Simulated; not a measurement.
A (0001) superlattice of 7 layers of MgO and 5 of ZnO (both in the wurtzite type), in-plane lattice that of GaN; the cell holds Mg7O12Zn5 (MgO held in this type, which need not be the stable form). The layers are 18.5 Å (MgO) and 13.5 Å (ZnO) thick, and the averaged potential energy of an electron has a slope of +2.1 MV/cm × e in MgO.

Calculation: PBE (plane waves to 420 eV, PAW). Scalar-relativistic, without spin–orbit coupling. Its k-point mesh 9×9×1, Fermi–Dirac width 0.01 eV.

### Question
What slope does periodicity ask of ZnO, and what drop builds up across MgO?

### Answer
The potential must return over a period, so the slope in ZnO is −(+2.1) × 18.5 / 13.5 = -2.8 MV/cm × e if the steps at the two interfaces cancel; the supercell shows -2.5. The drop across MgO is 0.38 eV. (The -2.8 and the drop come from the unrounded slope in MgO, slightly below 2.1.)
